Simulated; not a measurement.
This concerns the formation energy of TaRu (CsCl type, Pm-3m) from the elements. Reaction: Ru (hcp) + Ta (bcc) → TaRu (CsCl type). Negative: the products are lower in energy. The value is per atom of the solid.

TaRu (CsCl type, Pm-3m), 2 atoms in the cell; this is a cell whose start was taken from, or built on, an entry of a structure database, and that this text hasn't matched to a measured one; spin state with PBE: run without spin, k-point mesh 16×16×16 on the run's own vectors.
```xyz
2
Lattice="3.1747 0.0000 0.0000 0.0000 3.1747 0.0000 0.0000 0.0000 3.1747" Properties=species:S:1:pos:R:3 pbc="T T T"
Ta     1.5873     1.5873     1.5873
Ru     0.0000     0.0000     0.0000
```

Ru (hcp, P6₃/mmc), 2 atoms in the cell; spin state with PBE: run without spin, k-point mesh 30×30×14 on the run's own vectors. Conventional cell: a = b = 2.722 Å, c = 4.294 Å, α = β = 90.00°, γ = 120.00°.

Ta (bcc, Im-3m), 1 atom in the cell, k-point mesh 26×26×26 on the run's own vectors. Conventional cell: a = b = c = 3.321 Å, α = β = γ = 90.00°.

Computed with an electronic-structure code (plane waves, PAW), its PAW set soft_1, cutoff 500 eV. The structures are at rest with PBE; other levels are single points on them. Neutral cells; Fermi-Dirac smearing of at most 0.10 eV in the solids, energies taken to zero width. The lattices are those relaxed with PBE, so at other levels the solids can be strained. A dispersion term (D3(BJ), or D4 for r2SCAN) was computed beside these levels and is taken off wherever the name lacks it. Nuclei at rest; no vibrational terms. Spin-orbit coupling is left out.

**Question.** Estimate the value that r2SCAN returns for this input.

**Answer.** -0.32 eV/atom, for Ru (hcp) + Ta (bcc) → TaRu (CsCl type).

The program is a code for electronic structure.
